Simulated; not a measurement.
Start from Co in the hcp (Mg type) structure (space group P6_3/mmc, No. 194; a = 2.494 Å, c = 4.037 Å; ferromagnetic; relaxed with 0.1 eV smearing). Axes: x lies along a and z along c of the hexagonal cell.

(Cell as relaxed with PBE.)

Levels (PAW): PBE (420 eV, spin-orbit coupling left out); PBEsol (420 eV, no SOC).

Each level relaxes its own structure.

| base | PBE | PBEsol |
|---|---|---|
| volume per atom | 10.87 Å³ | 10.38 Å³ |
| lattice parameter a | 2.494 Å | 2.456 Å |
| band gap | zero | zero |
| largest site moment | 1.69 μB | 1.63 μB |

The change: a pure shear with ε_xy = ε_yx = 0.0027, atoms relaxed at fixed cell.

| quantity | PBE | PBEsol |
|---|---|---|
| energy relative to the base (free energy F) | +0.1 meV/atom | +0.1 meV/atom |
| largest site moment | 1.69 μB | 1.63 μB |
| stress (xx, yy, zz, yz, xz, xy; compression positive) | (0.0, 0.0, 0.0, 0.0, 0.0, -0.5) GPa | (0.0, 0.0, 0.0, 0.0, 0.0, -0.6) GPa |

PBE's largest site moment lies 0.06 μB above PBEsol's; the energies relative to the base are too small to tell the two apart at the digits shown, but PBEsol gives the larger shear stress at the same strain. Neither level is exact; PBEsol is the comparison here, not a measurement.

Only the ferromagnetic order, which is that of real hcp cobalt, was run. The cells carry an imposed strain or load. Stability against distortions was not tested.
